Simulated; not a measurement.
Take CsSnI3 in the cubic perovskite structure (space group Pm-3m, No. 221; a = 6.271 Å) as the base. Axes: x, y, z lie along the cube axes.

Level of theory: PBE (PAW, spin-orbit coupling left out).

Before the change:

| Item | Result |
|---|---|
| Band gap | 0.45 eV |
| Hole mass | 0.048 mₑ (at R) |

Modification: the cell is compressed by 0.60 % along z with no lateral relaxation, atoms relaxed at fixed cell.

Q: Predict the new band gap, energy relative to the base, stress and hole mass.

A: The band gap drops by 0.04 eV, from 0.45 eV to 0.41 eV; the energy increases by 0.4 meV/atom; the stress (xx, yy, zz, yz, xz, xy; compression positive) comes out as (0.14, 0.14, 0.34, 0.00, 0.00, 0.00) GPa; the hole mass becomes 0.045 mₑ (at R) (base: 0.048 mₑ (at R)).

With I present, leaving out spin-orbit coupling can change the band edges. The cells carry an imposed strain or load. Effective masses come from finite differences of ±0.01 Å⁻¹. No phonon test of stability was made. Many cubic perovskites are stable only at high temperature; tilts and polar distortions were not tested.
